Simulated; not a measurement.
## Pressure series in Mg2Ge

The reference is Mg2Ge in the anti-fluorite structure (space group Fm-3m, No. 225; a = 6.286 Å).

Cell and atoms are relaxed at each pressure.

Method: plane-wave PAW DFT at the LDA level (unnamed code 420 eV), no SOC.

| pressure (GPa) | volume per atom (Å³/atom) |
|---|---|
| -2 | 21.519 |
| -1 | 21.091 |
| 0 | 20.703 |
| 0.9 | 20.386 |
| 4.5 | 19.316 |
| 9 | 18.289 |
| 15 | ? |
| 22.5 | 16.232 |
| 30 | 15.441 |

Problem. Fit the third-order Birch–Murnaghan form P(V) = (3B₀/2)[(V₀/V)^(7/3) − (V₀/V)^(5/3)]·[1 + (3/4)(B₀′ − 4)((V₀/V)^(2/3) − 1)] (squares taken in P) to the rows shown and predict the withheld row.

Solution. Least squares on the printed values gives V₀ = 20.705 Å³/atom, B₀ = 56.4 GPa, B₀′ = 4.0; this predicts 17.236 Å³/atom, and the run gives 17.238 Å³/atom, 0.002 higher.

Load acts through the strain it causes; cell and atoms are relaxed under it. Whether these cells are dynamically stable was not tested. No other phases were tried under pressure. The final runs are not spin-polarised.
